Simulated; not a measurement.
Starting geometry of a relaxation of a model of amorphous Al30O48H6, as a machine-learned potential (CHGNet) left it. It is a model cell: composition and starting density were chosen by hand, and all elements were melted together.

```
CELL_PARAMETERS angstrom
      9.48433     0.00000     0.00000
      0.00000     9.48433     0.00000
      0.00000     0.00000     9.48433
ATOMIC_POSITIONS crystal
  Al 0.27074 0.54666 0.14306
  Al 0.84969 0.42589 0.40916
  Al 0.66202 0.35544 0.83706
  Al 0.11452 0.64412 0.90818
  Al 0.17019 0.79300 0.31165
  Al 0.92316 0.63408 0.18994
  Al 0.73072 0.89267 0.20521
  Al 0.58731 0.60706 0.61550
  Al 0.08427 0.00765 0.90058
  Al 0.91191 0.72952 0.50763
  Al 0.14392 0.37200 0.46962
  Al 0.44514 0.12576 0.68368
  Al 0.85329 0.18040 0.06367
  Al 0.78962 0.72403 0.90898
  Al 0.48158 0.88253 0.40686
  Al 0.93587 0.17813 0.71118
  Al 0.89955 0.07284 0.40001
  Al 0.32470 0.64598 0.49475
  Al 0.33282 0.45914 0.74418
  Al 0.97028 0.47503 0.71267
  Al 0.34189 0.81879 0.81502
  Al 0.09561 0.27026 0.19148
  Al 0.41088 0.21480 0.37325
  Al 0.16175 0.94283 0.60001
  Al 0.71866 0.92259 0.63230
  Al 0.49557 0.66345 0.00953
  Al 0.58287 0.20486 0.13488
  Al 0.58021 0.51697 0.30601
  Al 0.41258 0.94620 0.12948
  Al 0.30187 0.23139 0.97960
  O  0.79830 0.91371 0.37757
  O  0.08285 0.60765 0.09195
  O  0.55324 0.83603 0.22404
  O  0.84023 0.06190 0.59688
  O  0.28070 0.47108 0.55434
  O  0.60641 0.16262 0.78366
  O  0.52931 0.32256 0.27068
  O  0.24998 0.87281 0.17167
  O  0.39435 0.67928 0.68669
  O  0.44119 0.12329 0.04597
  O  0.22613 0.24029 0.35868
  O  0.82836 0.77246 0.09240
  O  0.32929 0.97685 0.71144
  O  0.03253 0.31018 0.60577
  O  0.93101 0.62522 0.84162
  O  0.47464 0.23772 0.54144
  O  0.77381 0.53723 0.26936
  O  0.46826 0.56808 0.16559
  O  0.08701 0.01768 0.43530
  O  0.44406 0.04676 0.30702
  O  0.45806 0.84546 0.96154
  O  0.79440 0.24144 0.40702
  O  0.95980 0.13434 0.22292
  O  0.68949 0.29953 0.01488
  O  0.02220 0.40335 0.32638
  O  0.08887 0.06693 0.72476
  O  0.96547 0.33634 0.05884
  O  0.64912 0.45291 0.49099
  O  0.71096 0.06517 0.13388
  O  0.91778 0.54316 0.54271
  O  0.83740 0.34437 0.76902
  O  0.90364 0.08522 0.90598
  O  0.99175 0.73364 0.33226
  O  0.24989 0.36171 0.10694
  O  0.24419 0.61307 0.32222
  O  0.53735 0.45980 0.73637
  O  0.29269 0.83698 0.46311
  O  0.73538 0.73328 0.60137
  O  0.31886 0.60606 0.95201
  O  0.15809 0.82981 0.87974
  O  0.50893 0.66240 0.44054
  O  0.15997 0.12391 0.02047
  O  0.75093 0.88887 0.82226
  O  0.05191 0.79500 0.60425
  O  0.55203 0.95968 0.56499
  O  0.14505 0.49537 0.79160
  O  0.64824 0.61026 0.92326
  O  0.34160 0.27159 0.80220
  H  0.61104 0.10281 0.86739
  H  0.58816 0.36950 0.52268
  H  0.80785 0.97110 0.86642
  H  0.71022 0.22612 0.46430
  H  0.14939 0.09369 0.39513
  H  0.99702 0.38213 0.97321
```

The numbers are results of PBE, scalar-relativistic without spin-orbit coupling (plane waves to 420 eV, PAW), not measurements. Sampling: the zone centre alone; Fermi-Dirac width 0.02 eV; no spin polarisation. The cell may change its volume, not its shape.

Cut-offs for bonds: Al-Al 2.66 Å, Al-O 2.34 Å, Al-H 1.82 Å, O-O 1.58 Å, O-H 1.22 Å, H-H 0.90 Å. Two cations that share two anions don't count as bonded, nor two that share one unless they lie closer than Al-Al 2.59 Å.

Q: What does the relaxation do?

A: The energy falls by 12 meV/atom in 29 steps, and the largest force component goes from 0.31 to 0.017 eV/Å. The calculation finished and met its thresholds. The volume changes by +0.4 %, to 856.5 Å³ (the energy change holds a step of up to some meV/atom where a fresh plane-wave basis is taken at the new cell). Stress components of up to 1.1 GPa stay. Mean coordination at one set of cut-offs (metal atoms count anions alone where O, N, F or Cl are present): Al 4.57 to 4.63, O 2.98 to 3.02, H 1.00 to 1.00.

Q: Which 6 atoms move most, and how (Å, apart from the cell's own change and a common shift)?

A: 
```
atom     dx     dy     dz
----  -----  -----  -----
O62    0.15  -0.71   0.67
O58    0.59  -0.02   0.73
O72    0.57  -0.66   0.04
O71    0.11  -0.69   0.10
Al11  -0.10   0.66  -0.15
O38    0.16  -0.64  -0.14
```
